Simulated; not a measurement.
An input (PBE-D3(BJ) (PAW; 420 eV plane waves; no spin-orbit coupling)):

Input:
```yaml
crystal:
  lattice:
    - [3.5685518121, 0, 0]
    - [-1.784275906, 3.090456524, 0]
    - [0, 0, 10.4192284091]
  atoms:
    - { symbol: As, position: [0.6666666667, 0.3333333333, 0.4328816925] }
    - { symbol: As, position: [0.3333333333, 0.6666666667, 0.5671183075] }
    - { symbol: As, position: [0.3333333333, 0.6666666667, 0.9328816925] }
    - { symbol: As, position: [0.6666666667, 0.3333333333, 0.0671183075] }
basis: { ecutwfc: 420, ecutrho_ratio: 4, xc_grid: 2, fft_grid_basis: typed }
kpoints: { mp_grid: { grid: [11, 11, 4] } }
hamiltonian:
  xc: pbe
  dispersion: d3bj
  pseudopotentials: { kind: paw }
scf: { occupations: { method: fermi_dirac, width: 0.05 }, convergence: { dr2_threshold: 0.0000000004 } }
output: { forces: true, stress: true }
checkpoint: { write: state.ck, write_every: 1000 }
```

### Question
Which symmetry and how many k-points will the program report, and about how many plane waves at Γ?

### Answer
Space group P63/mmc (ITA 194) with 24 operations, k-points 48 of 484, and 2237 plane waves at Γ.

No phonon test of stability was made. The cell was made from As in the A7 type structure (space group R-3m, No. 166; layered) by this change: the layers are restacked (two layers a cell, second turned by 180° and shifted by a/√3 the other way, start P6_3/mmc; a/√3 is a third of the long diagonal of a hexagonal layer's cell, and shifts in brackets are in units of the in-plane vectors) and relaxed.
